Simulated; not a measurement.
Where the default PAW files enter, the runs use the earlier of the program's two default sets.

Crystal: MoS2 (P6_3/mmc, 6 atoms a cell, 17.4 Å³ an atom, 3 GPa in r2SCAN), with Mo directly above Mo in the next layer, as in 2H-NbS2, and not above S as in natural 2H-MoS2; both levels run on this one cell.

Complex bands along the normal of (001) by the program (plane waves, PAW, no spin-orbit coupling). r2SCAN gives a gap of 0.96 eV and a slowest mid-gap decay of 0.212 1/Å.

**Question.** What does PBE give on the same cell, and what does that do to the current through 2 nm?

**Answer.** Gap 0.85 eV, κ = 0.203 1/Å. The mid-gap transmission through 2 nm changes by exp(2 × 20 × (0.212 − 0.203)) = a factor of 1.4 against r2SCAN.

The program is an electronic-structure code.
